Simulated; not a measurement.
Base system: KI in the rock salt structure (space group Fm-3m, No. 225; a = 7.1824 Å). Axes: x, y, z lie along the cube axes.

The values are results of DFT with PBE, PAW potentials and a 420 eV plane-wave cutoff, without spin-orbit coupling, not measurements.

Perturbation: an isotropic linear strain of −2.00 %; the atoms relax in the strained cell.

Problem. Predict the stress tensor and what it implies for the stiffness.

Solution. Stress of the strained cell less that of the base (GPa, compression positive):
```
   0.74    0.00    0.00
   0.00    0.74    0.00
   0.00    0.00    0.74
```

Then B = −ΔP/(ΔV/V₀) with ΔV/V₀ = -0.0588 gives secant stiffness values (nonlinear terms included at this strain): B ≈ 13 GPa.

As a check, the harmonic strain energy −½ V₀ Δσ:ε is 6.4 meV/atom; the computed energy rise is 5.9 meV/atom.

Stability against distortions was not tested.
